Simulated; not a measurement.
Defect migration in CaCl2 (Pnnm): interstitial H, charge state +1. These are PBE, PAW (plane waves to 420 eV) values and carry that method's errors.

72-site cell at the relaxed PBE lattice, the Γ point alone, smearing 0.01 eV, spin-restricted, no finite-size correction. No zero-point or tunnelling terms. The charge state is imposed; whether it is stable for some Fermi level was not computed. Sites that were not tried may lie lower.

Barriers: single points on a 2×2×2 k-point mesh shifted by half a step at the bands' geometries.

The step: a concerted move, in which H travels most; the atom moves 1.73 Å along (0.00, 0.18, 0.31) of the unit cell; the moving atom starts with neighbours Cl at 1.45, Cl at 1.77 Å and ends with Cl at 1.40, Cl at 1.87 Å.

### Question
What is the computed migration barrier of this step (PBE, PAW)?

### Answer
0.21 eV forward and 0.068 eV backward. At the saddle the moving atom has neighbours Cl at 1.33 Å. The saddle point's order was not checked.
